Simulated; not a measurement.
**Several settings converged on GaSe (P-6m2, 8 atoms in the cell)**

```
GaSe
1.0
    3.76212     0.00000     0.00000
   -1.88106     3.25809     0.00000
    0.00000     0.00000    16.47123
Ga Se
4 4
Direct
  0.00000   0.00000   0.07392
  0.00000   0.00000   0.92608
  0.66667   0.33333   0.42613
  0.66667   0.33333   0.57387
  0.66667   0.33333   0.85617
  0.66667   0.33333   0.14383
  0.33333   0.66667   0.64381
  0.33333   0.66667   0.35619
```

Base method: LDA (PW92), default PAW files made with PBE (plane waves).

Base settings: basis.ecutwfc = 420 eV; kpoints.mp_grid.grid = 7 7 1; hamiltonian.xc = lda; hamiltonian.pseudopotentials = {kind: paw} (the program's default PAW files); scf.occupations.method = fermi_dirac; scf.occupations.width = 0.05 eV.

Core times come from one kind of shared machine, to one figure; runs under 30 s give none.

**Zone-centre phonons against the cutoff**

In this ladder: scf.occupations.method = fixed; scf.occupations.width = default; phonons.method = dfpt; phonons.dielectric = true; phonons.rigid_motions = translations.

The mesh stays at the base's, so the ladder's end is converged at best in this setting alone.

Frequencies are those of the unrelaxed cell, without the LO-TO term of polar crystals.

Only quantities that move along the ladder and can be compared are tabulated.

ε∞ and Born charges come from denser meshes that the program picks itself.

| basis.ecutwfc | highest zone-centre frequency (cm⁻¹) | lowest optical frequency (cm⁻¹) | largest Born charge (mean of the diagonal) (e) | mean ε∞ | core time / last (rough) |
|---|---|---|---|---|---|
| 210 eV | 274.4 | -21.2 | 1.757 | 7.224 | 0.3 |
| 295 eV | 295.7 | 9.0 | 1.745 | 7.521 | 0.4 |
| 355 eV | 297.3 | 11.2 | 1.745 | 7.521 | 0.4 |
| 420 eV | 297.5 | 11.1 | 1.744 | 7.519 | 1 |

Coarsest basis.ecutwfc that holds the lowest optical frequency within 5 cm⁻¹ of the last step, with all finer ones: 295 eV, at about 0.4 of the last step's time; the step before is off by 32 cm⁻¹.

Coarsest basis.ecutwfc that holds the mean ε∞ within 0.02 of the last step, with all finer ones: 295 eV, at about 0.4 of the last step's time; the step before is off by 0.29.

Coarsest basis.ecutwfc that holds the highest zone-centre frequency within 2 cm⁻¹ of the last step, with all finer ones: 295 eV, at about 0.4 of the last step's time; the step before is off by 23 cm⁻¹.

**The force threshold of a relaxation**

On GaSe (P3m1, 8 atoms in the cell): one atom moved by 0.15 angstrom.

In this ladder: relax = atoms.

The mesh stays at the base's, so the ladder's end is converged at best in this setting alone.

Only quantities that move along the ladder and can be compared are tabulated.

```tsv
relax.f_tol	largest force left (eV/Å)	relaxation steps
0.2 eV/Å	0.0206	3
0.1 eV/Å	0.0205	3
0.05 eV/Å	0.0177	4
0.03 eV/Å	0.0158	4
0.02 eV/Å	0.0145	4
0.01 eV/Å	0.0021	5
0.005 eV/Å	0.0020	5
0.002 eV/Å	0.0005	7
0.001 eV/Å	0.0005	7
```

Coarsest relax.f_tol that holds the largest force left within 0.01 eV/Å of the last step, with all finer ones: 0.01 eV/Å; the step before is off by 0.014 eV/Å.

On the base run: the starting cell comes from a database of computed structures (which also holds hypothetical and non-ambient phases and stackings), without a prior relaxation at this level. Its lattice was rescaled by up to half a per cent.

Keys are those of the program.
